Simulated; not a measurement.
## MgS under a change: 5 layers

The parent structure is MgS in the rock salt structure (space group Fm-3m, No. 225; a = 5.2297 Å). Axes: x, y, z lie along the cube axes.

It is then changed as follows: a free-standing slab of 5 layers (10 atoms, 2 a layer) is cut normal to the z axis, with 15 Å of vacuum and the in-plane cell held at bulk.

Method: PBE (PAW; 420 eV plane waves; no spin-orbit coupling). Γ-centred 9×9×1 mesh, Fermi–Dirac width 0.05 eV, for the changed cell.

The layer's space group (with vacuum) comes out as P4/mmm (No. 123) and the shortest interatomic distance falls by 0.102 Å to 2.513 Å. The band gap decreases by 0.035 eV, from 2.76 eV to 2.72 eV and the gap character amounts to indirect, Γ → M. The smallest direct gap falls by 0.52 eV to 3.08 eV and the valence-band top at Γ (three highest levels, from the VBM) changes from 0.00, 0.00, 0.00 eV to 0.00, 0.00, -0.29 eV. The excess energy per area of both faces (slab less bulk energy over the cell's area: twice a surface energy) is 0.80 J/m² and the change of the spacing d12 from its bulk value of 2.615 Å is -1.5 %. The change of the spacing d23 from its bulk value of 2.615 Å amounts to +0.6 %.

Final structure:

```
CELL_PARAMETERS angstrom
      3.69795     0.00000     0.00000
      0.00000     3.69795     0.00000
      0.00000     0.00000    25.45940
ATOMIC_POSITIONS crystal
  S  0.25000 0.75000 0.29162
  Mg 0.75000 0.25000 0.29945
  S  0.75000 0.25000 0.39815
  Mg 0.25000 0.75000 0.39527
  S  0.25000 0.75000 0.50000
  Mg 0.75000 0.25000 0.50000
  S  0.75000 0.25000 0.60185
  Mg 0.25000 0.75000 0.60473
  S  0.25000 0.75000 0.70838
  Mg 0.75000 0.25000 0.70055
```

Cost of the whole job for the changed cell (relaxation, final SCF and bands): very roughly 110 core-seconds.

The excess energy carries the mismatch between the slab's and the bulk's meshes. Stability against distortions was not tested. Labels are those of the standard path for the cell's own space group.
